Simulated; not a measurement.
## HfO2, response to strain

Take HfO$_{2}$ in the fluorite structure (space group Fm-3m, No. 225; a = 5.044 Å) as the base. Axes: x, y, z lie along the cube axes.

Strains are applied to the cell and any free atomic positions relax.

The values are results of PBEsol (plane waves to 420 eV, PAW, spin-orbit coupling left out), not measurements.

```tsv
case	gap character	band gap	electron mass
base	–	3.69 eV	1.1 mₑ along k, 0.70 mₑ across (at X)
uniaxial strain ε_zz = −3.00 %	indirect, M → Γ	(withheld)	(withheld)
uniaxial strain ε_zz = −2.00 %	indirect, M → X	3.56 eV	1.1 mₑ along k, 0.67 mₑ across (at X)
uniaxial strain ε_zz = −1.50 %	indirect, M → X	3.60 eV	1.1 mₑ along k, 0.69 mₑ across (at X)
uniaxial strain ε_zz = +0.50 %	direct at X	3.66 eV	1.1 mₑ along k, 0.70 mₑ across (at X)
uniaxial strain ε_zz = +1.00 %	direct at X	3.62 eV	1.1 mₑ along k, 0.71 mₑ across (at X)
uniaxial strain ε_zz = +1.50 %	direct at X	3.59 eV	1.1 mₑ along k, 0.71 mₑ across (at X)
uniaxial strain ε_zz = +2.00 %	direct at X	3.55 eV	1.1 mₑ along k, 0.72 mₑ across (at X)
uniaxial strain ε_zz = +2.50 %	indirect, X → Γ	3.50 eV	0.41 mₑ along z, 1.1 mₑ across (at Γ)
uniaxial strain ε_zz = +3.00 %	indirect, X → Γ	3.43 eV	0.40 mₑ along z, 1.1 mₑ across (at Γ)
```

Problem. Fill in the withheld entries from the trend.

Solution. 
- uniaxial strain ε_zz = −3.00 %, band gap: 3.45 eV
- uniaxial strain ε_zz = −3.00 %, electron mass: 1.6 mₑ along z, 0.51 mₑ across (at Γ)

With Hf present, leaving out spin-orbit coupling can change the band edges. Masses are band curvatures over ±0.01 Å⁻¹ around the edge. Along k means along the line from Γ to the band edge. No phonon test of stability was made. This is not the structure that HfO2 has at room temperature and ambient pressure. k-point labels follow each cell's own Brillouin zone.

The program is a code for electronic structure.
